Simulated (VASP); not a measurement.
**Ge: energy against strain**

Ge (diamond, Fd-3m, 22.725 Å³/atom in the unstrained cell, which is slightly smaller than the cell of lowest energy, so that the slope at zero strain isn't zero; cube axes along x, y and z) under a strain ε along a cube axis (axis z), the other axes held. r2SCAN in VASP (plane waves, PAW), 480 eV, 10×10×10 Γ-centred mesh, Gaussian smearing 0.05 eV; ions are relaxed, or left where forces stay under 0.02 eV/Å, within the symmetry of each cell.

Here s stands for strain and y for E less E0.

| strain (%) | E less E0 (meV/atom) |
|---|---|
| -1.50 | 3.10 |
| -1.00 | 1.61 |
| -0.50 | 0.55 |
| 0.00 | 0.00 |
| 0.50 | -0.12 |
| 1.00 | 0.23 |
| 1.50 | 1.01 |
| 3.00 | ? |

Task: Fit y against s with a parabola, and predict the withheld value at s = 3.00.

Result: Least squares gives y = -0.006 - 0.6929·s + 0.9171·s². Residuals (row less fit): 0.003, 0.006, -0.020, 0.006, 0.003, 0.012, -0.008; standard error 0.013 (degrees of freedom: 4). Twice the quadratic coefficient over the volume, 2 × 0.9171 meV × 10⁴ × 0.1602 / 22.725 Å³, is the elastic constant C11 = 129.3 ± 0.8 GPa (± standard error of the fit, which holds the terms cut off). At the withheld row, y = -0.006 - 0.6929 × 3.0 + 0.9171 × 3.0² = 6.169 meV/atom. The calculation gives 5.89 meV/atom, 0.279 meV/atom below the prediction (4.6 % of the range of y in the table once the withheld value is filled in). The row lies outside the fitted rows, so this is an extrapolation. From the scatter of the fitted rows alone, a prediction at this place has a standard error of 0.050 meV/atom, so the miss is 5.6 times that.

A polynomial of degree 3 through the 12 other runs of the series gives 5.92 there, so most of the miss is curvature that the fit leaves out. This level leaves no gap over 0.05 eV at strain 3.00 %. Rows are the converged runs of the series near zero and its far end; series whose fitted rows scatter by over a few per cent of the range, as at a crossing or softening among them, aren't shown in this form, nor equations of state whose B0' disagrees with the runs' pressures. Most that stay on the fit to the last digits aren't either.
